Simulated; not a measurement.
# Pb-slab (1×1) on SnS2 (1×1), started at antiparallel, no shift (SnS2 octahedral (1T); facing atoms over hollows or bridges; layers strained to one cell); the local minimum reached from a spacing of 2.9 Å, and another start can end elsewhere

Level of theory: PBE+D3(BJ) (plane waves to 420 eV, PAW). No spin–orbit coupling; with elements this heavy it can move edges by tenths of an eV. Its k-point mesh 15×15×1, Fermi–Dirac width 0.05 eV. A dipole correction is on.

The gap between facing atomic planes is 2.85 Å and the step of the vacuum level across the stack (top less bottom) is -1.22 eV. The in-plane strain of Pb-slab against the same thin slab relaxed alone is +5.6 %. The interaction energy of the frozen layers comes out as -34.2 meV/Å² and the interaction energy without the D3 term at this geometry comes out as -6.8 meV/Å². The work functions of the lower and upper faces comes out as 5.20 and 3.99 eV and the electron and hole barriers of SnS2, by shifting the isolated sheet's edges rigidly with the potential inside it comes out as -0.01 and 1.46 eV. The work function of the free Pb-slab face is 3.84 eV and the electron barrier by the Schottky–Mott rule, from the layers frozen as in the stack is -1.49 eV.

```yaml
crystal:
  lattice:
    - [3.66429, 0.00000, 0.00000]
    - [-1.83214, 3.17337, 0.00000]
    - [0.00000, 0.00000, 32.45100]
  atoms:
    - { symbol: S, position: [0.66667, 0.33333, 0.27791] }
    - { symbol: Sn, position: [0.00000, 0.00000, 0.32334] }
    - { symbol: S, position: [0.33333, 0.66667, 0.37100] }
    - { symbol: Pb, position: [0.00000, 0.00000, 0.45870] }
    - { symbol: Pb, position: [0.66667, 0.33333, 0.54820] }
    - { symbol: Pb, position: [0.33333, 0.66667, 0.63283] }
    - { symbol: Pb, position: [0.00000, 0.00000, 0.71802] }
```
